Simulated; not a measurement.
zinc blende BP, (110) cell, strained to ZnO (held in plane at the lattice of ZnO): strain +1.54 and +1.53 % in plane, -0.34 % along the normal after relaxing.

```xyz
4
Lattice="3.2656 0.0000 0.0000 0.0000 4.6181 0.0000 0.0000 0.0000 3.2053" Properties=species:S:1:pos:R:3 pbc="T T T"
B      0.0000     0.0030     0.0000
P      1.6328     1.1515     0.0000
B      1.6328     2.3121     1.6026
P      0.0000     3.4606     1.6026
```

Methods: PBE (plane waves to 420 eV, PAW); r2SCAN (plane waves to 500 eV, PAW); PBE with spin-orbit coupling (plane waves to 420 eV, PAW); HSE06 (plane waves to 420 eV, PAW). Geometries and values that name no level are of the first. Values not marked SOC have no spin–orbit coupling; PBE gaps are too small against experiment. Its k-point mesh 10×7×10, Fermi–Dirac width 0.01 eV. HSE06 ran on meshes of its own (6×4×6); its edges and gaps are taken over the mesh and over extra points off it, mostly where PBE has its edges.

All levels ran on one geometry.

| level | mesh | gap (eV) | valence edge over the mean potential (eV) | conduction edge (eV) |
|---|---|---|---|---|
| PBE | 10×7×10 | 1.15 | 7.09 | 8.24 |
| r2SCAN | 10×7×10 | 1.31 | 7.06 | 8.38 |
| HSE06 | 6×4×6 | 1.87 | 6.67 | 8.54 |
| PBE+SOC | 10×7×10 | 1.14 | 7.09 | 8.24 |
